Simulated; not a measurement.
Consider ZnF$_{2}$ in the rutile structure (space group P4_2/mnm, No. 136; a = 4.717 Å, c = 3.129 Å). Axes: x, y, z lie along a, b, c of the conventional cell.

The values are results of PBEsol, without spin-orbit coupling, not measurements.

Modification: every lattice vector is stretched by 2.40 %; the atoms relax in the strained cell.

Q: Predict the stress tensor and what it implies for the stiffness.

A: Stress of the strained cell less that of the base (GPa, compression positive):
```
  -6.05    0.00    0.00
   0.00   -6.05    0.00
   0.00    0.00   -7.95
```

Then B = −ΔP/(ΔV/V₀) with ΔV/V₀ = 0.0737 gives secant stiffness values (nonlinear terms included at this strain): B (at held cell shape, above the free-shape value) ≈ 91 GPa.

As a check, the harmonic strain energy −½ V₀ Δσ:ε is 17 meV/atom; the computed energy rise is 19 meV/atom.

No phonon test of stability was made.
